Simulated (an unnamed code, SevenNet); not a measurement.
Ca2ZnN2 (I4/mmm, No. 139): properties by level of theory

```
level (code)           equilibrium lattice constant a (Å)  c axis length (Å)
---------------------  ----------------------------------  -----------------
SevenNet-0 (SevenNet)                                 [?]                [?]
PBE-D4 (unnamed code)                                     3.558                [?]
r²SCAN+rVV10 (unnamed code)                               3.557             12.478
```

Question: What belongs in the gaps?

Answer: 
- SevenNet-0 (SevenNet), equilibrium lattice constant a (Å): 3.607
- SevenNet-0 (SevenNet), c axis length (Å): 12.581
- PBE-D4 (unnamed code), c axis length (Å): 12.513

The unnamed code's density-functional and Hartree–Fock values are scalar-relativistic unless marked +SOC, with PAW data made under PBE.

The computed numbers hold no vibrational or temperature effects.
